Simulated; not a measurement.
A structure of (SrHfO3)3/(LaScO3)1 cubic perovskite (001) superlattice on LaScO3 (SrHfO3 and LaScO3 held in this type, which need not be the stable form; untilted, as the cell's symmetry holds it, where a distortion can lie lower) off equilibrium:

```yaml
crystal:
  lattice:
    - [4.07074, 0.00000, 0.00000]
    - [0.00000, 4.07074, 0.00000]
    - [0.00000, 0.00000, 16.58827]
  atoms:
    - { symbol: Sr, position: [0.00000, 0.00000, 0.00000] }
    - { symbol: O, position: [0.50000, 0.50000, 0.00000] }
    - { symbol: Hf, position: [0.50000, 0.50000, 0.12577] }
    - { symbol: O, position: [0.50000, 0.00000, 0.12577] }
    - { symbol: O, position: [0.00000, 0.50000, 0.12577] }
    - { symbol: Sr, position: [0.00000, 0.00000, 0.25153] }
    - { symbol: O, position: [0.50000, 0.50000, 0.25153] }
    - { symbol: Hf, position: [0.50000, 0.50000, 0.37730] }
    - { symbol: O, position: [0.50000, 0.00000, 0.37730] }
    - { symbol: O, position: [0.00000, 0.50000, 0.37730] }
    - { symbol: Sr, position: [0.00000, 0.00000, 0.50307] }
    - { symbol: O, position: [0.50000, 0.50000, 0.50307] }
    - { symbol: Hf, position: [0.50000, 0.50000, 0.62883] }
    - { symbol: O, position: [0.50000, 0.00000, 0.62883] }
    - { symbol: O, position: [0.00000, 0.50000, 0.62883] }
    - { symbol: La, position: [0.00000, 0.00000, 0.75307] }
    - { symbol: O, position: [0.50000, 0.50000, 0.75307] }
    - { symbol: Sc, position: [0.50000, 0.50000, 0.87577] }
    - { symbol: O, position: [0.50000, 0.00000, 0.87577] }
    - { symbol: O, position: [0.00000, 0.50000, 0.87577] }
```

The numbers are results of PBE (plane waves to 420 eV, PAW), not measurements. Scalar-relativistic, without spin–orbit coupling. Its k-point mesh 9×9×3, Fermi–Dirac width 0.05 eV.

Q: What forces act on the atoms (eV/Å, in the order given), and what is the pressure?

A: 
| atom | Fx | Fy | Fz |
|---|---|---|---|
| Sr1 | 0.000 | 0.000 | -0.302 |
| O2 | 0.000 | 0.000 | 0.726 |
| Hf3 | 0.000 | 0.000 | -1.524 |
| O4 | 0.000 | 0.000 | 0.465 |
| O5 | 0.000 | 0.000 | 0.465 |
| Sr6 | 0.000 | 0.000 | -0.653 |
| O7 | 0.000 | 0.000 | 1.139 |
| Hf8 | 0.000 | 0.000 | -1.395 |
| O9 | 0.000 | 0.000 | 0.475 |
| O10 | 0.000 | 0.000 | 0.475 |
| Sr11 | 0.000 | 0.000 | -0.824 |
| O12 | 0.000 | 0.000 | 0.871 |
| Hf13 | 0.000 | 0.000 | -0.604 |
| O14 | 0.000 | 0.000 | 0.346 |
| O15 | 0.000 | 0.000 | 0.346 |
| La16 | 0.000 | 0.000 | 3.139 |
| O17 | 0.000 | 0.000 | -2.169 |
| Sc18 | 0.000 | 0.000 | 2.496 |
| O19 | 0.000 | 0.000 | -1.737 |
| O20 | 0.000 | 0.000 | -1.737 |

Pressure: 4.74 GPa.
